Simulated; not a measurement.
# A computed series for Cs: response to strain

Start from Cs in the bcc (W type) structure (space group Im-3m, No. 229; relaxed with 0.1 eV smearing).

```
Cs
1.0
   -3.08062     3.08062     3.08062
    3.08062    -3.08062     3.08062
    3.08062     3.08062    -3.08062
Cs
1
Direct
  0.00000   0.00000   0.00000
```

Cartesian axes are those of the cell as printed.

Strains are applied to the cell and any free atomic positions relax.

Calculations: PBE (plane waves to 420 eV, PAW, scalar-relativistic without spin-orbit coupling).

Notes on the quantities. energy relative to the base: free energy F.

```tsv
variant	energy relative to the base	volume per atom
base	0 meV/atom	116.94 Å³
tensor shear ε_xy = +0.57 %	+0.1 meV/atom	116.94 Å³
tensor shear ε_xy = +1.71 %	+0.6 meV/atom	116.91 Å³
tensor shear ε_xy = +1.14 %	+0.3 meV/atom	116.93 Å³
tensor shear ε_xy = +2.00 %	+0.9 meV/atom	116.90 Å³
tensor shear ε_xy = +0.29 %	0.0 meV/atom	116.94 Å³
tensor shear ε_xy = +1.43 %	+0.4 meV/atom	116.92 Å³
tensor shear ε_xy = +0.86 %	+0.2 meV/atom	116.93 Å³
```

Stability against distortions was not tested. All final runs are without spin polarisation.

The program is a code for electronic structure.
